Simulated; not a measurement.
**TiAl under a change: Al → Sc**

The parent structure is TiAl (space group P4/mmm, No. 123; a = 2.7970 Å, c = 4.0320 Å).

The change: full substitution Al → Sc, then cell and atoms are relaxed.

The values are results of plane-wave PAW DFT at the PBEsol level (unnamed code 420 eV), no spin-orbit coupling, earlier PAW set, not measurements. k-mesh 15×15×11 (Γ-centred); smearing 0.05 eV (Fermi–Dirac), for the changed cell.

The volume per atom grows by 3.864 Å³ (15.77 Å³ → 19.64 Å³) and the density drops by 0.02 g/cm³ to 3.92 g/cm³. The lattice parameter a grows by 0.400 bohr to 5.686 bohr and the c/a ratio is still 1.442. The space group stays P4/mmm (No. 123) and the shortest interatomic distance grows by 0.400 bohr to 5.686 bohr. The band gap stays zero.

Final structure:

```xyz
2
Lattice="3.0089 0.0000 0.0000 0.0000 3.0089 0.0000 0.0000 0.0000 4.3376" Properties=species:S:1:pos:R:3 pbc="T T T"
Sc     1.5045     1.5045     2.1688
Ti     0.0000     0.0000     0.0000
```

Whether these cells are dynamically stable was not tested. As relaxed here, ScTi is a hypothetical phase, not in the database extracts checked. The final runs are not spin-polarised. An odd electron count without spin: ScTi and TiAl. ScTi has a high density of states at the Fermi level and may be magnetic at this level.
